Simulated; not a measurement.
The reference is MgF₂ (space group Pa-3, No. 205; a = 4.954 Å; a cell from a computed database, its experimental status unchecked). Axes: x, y, z lie along the cube axes.

Calculations: PBEsol (PAW, spin-orbit coupling left out).

A first run, uniaxial strain ε_zz = −0.92 %, gives secant values C11 ≈ 190 GPa and C12 ≈ 71 GPa from its stress. A second run applies biaxial strain +2.11 %, plane normal [001], relaxed out of plane.

Task: What does linear elasticity predict for −ε⊥/ε∥ in the second run, and what does the run give?

Result: Linear elasticity: 2 C12/C11 = 0.75. The run gives 0.71; any difference comes from nonlinear terms at these strains and numerical noise.

Whether these cells are dynamically stable was not tested.
